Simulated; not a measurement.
## Effect of pressure 3 GPa on AlP

Start from AlP in the zinc blende structure (space group F-43m, No. 216; a = 5.4785 Å).

It is then changed as follows: a hydrostatic pressure of 3 GPa.

Level of theory: r2SCAN (PAW, spin-orbit coupling left out). Γ-centred 10×10×10 mesh, Fermi–Dirac width 0.05 eV.

| quantity | base | changed | shift |
|---|---|---|---|
| volume per atom | 20.55 Å³ | 19.93 Å³ | -0.629 Å³ |
| density | 2.34 g/cm³ | 2.41 g/cm³ | +0.07 g/cm³ |
| lattice parameter a | 5.479 Å | 5.422 Å | -0.0565 Å |
| shortest interatomic distance | 2.372 Å | 2.348 Å | -0.024 Å |
| enthalpy H = E + PV relative to the base's energy | – | +0.38 eV/atom | – |
| band gap | 1.93 eV | 1.87 eV | -0.06 eV |
| gap character | indirect, Γ → X | indirect, Γ → X | – |
| smallest direct gap | 3.91 eV | 4.10 eV | +0.19 eV |
| mean gap deformation potential ΔEg/Δln V | – | +1.9 eV | – |
| width of the top valence band | 2.85 eV | 2.95 eV | +0.10 eV |
| electron mass | 0.76 mₑ along k, 0.25 mₑ across (at X) | 0.74 mₑ along k, 0.24 mₑ across (at X) | – |

Load acts through the strain it causes; cell and atoms are relaxed under it. Masses are band curvatures over ±0.01 Å⁻¹ around the edge. Along k means along the line from Γ to the band edge. Whether these cells are dynamically stable was not tested. Tetrahedral semiconductors of this kind turn to denser phases somewhere between about 1 and 50 GPa; those were not computed, so compressed cells here can lie past the real transition.
